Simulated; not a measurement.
The boundary is one mirror-built cell; no search for the lowest one was made.

System: mirror twin boundary on (101) in Be (P6_3/mmc), close pairs merged, in-plane lattice of the filed cell; relaxed on a coarser mesh with the in-plane cell held.

Contact (Sharvin) terms of both leads are taken out of the resistance.

Values are means of three energies within 0.05 eV of the Fermi level, on a potential converged at a Fermi-Dirac width of 0.05 eV. Resistances leave out the leads' Sharvin resistance. Spin-orbit coupling is left out.

Task: Predict the specific resistance of the junction and the share of channels that pass from PBE.

Result: AR = 0.75 × 10⁻¹⁵ Ω m²; 76 % of the channels of the narrower lead pass.
